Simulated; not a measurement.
The starting structures come from a database of crystals and need not be the phases stable at ambient conditions.

 Where the default PAW files enter, the runs use the earlier of the program's two default sets.

Consider the following.

```
CELL_PARAMETERS angstrom
      3.94353     0.00000     0.00000
      0.01334     7.53935     0.00000
      0.00000     0.00000     7.78109
ATOMIC_POSITIONS crystal
  W  0.05397 0.25478 0.28424
  W  0.94603 0.74522 0.71576
  W  0.94603 0.24522 0.78424
  W  0.05397 0.75478 0.21576
  O  0.00108 0.75073 0.98661
  O  0.99892 0.24927 0.01339
  O  0.99892 0.74927 0.48661
  O  0.00108 0.25073 0.51339
  O  0.99877 0.49843 0.74960
  O  0.00123 0.50157 0.25040
  O  0.00123 0.00157 0.24960
  O  0.99877 0.99843 0.75040
  O  0.49373 0.74928 0.73014
  O  0.50627 0.25072 0.26986
  O  0.50627 0.75072 0.23014
  O  0.49373 0.24928 0.76986
```

Space group of this cell: P2_1/c. The cell is taken as given; by PBEsol its mean pressure is -7.3 GPa.

The numbers are results of PBEsol (plane waves, PAW), not measurements.

The current runs along the normal of the first two printed vectors; no spin-orbit coupling. Scaled by the factor s: all lengths (ions clamped). Meshes 8×4×4 and 8×4 across the current in all rows.

```
s     mean pressure (GPa)  band gap (eV)
----  -------------------  -------------
0.98                  6.7           1.54
1.00                 -7.3           1.40
1.02                -17.7              ?
```

Take the slope of the band gap against ln s from the two given rows, extrapolate to s = 1.02, and say what the run there gives.

Slope = (1.54 − 1.40) / ln 0.98, about -7 eV. The line gives 1.40 + (-7) × ln 1.02, about 1.26 eV. The run gives 1.27 eV, on the line within the rounding of the printed gaps.
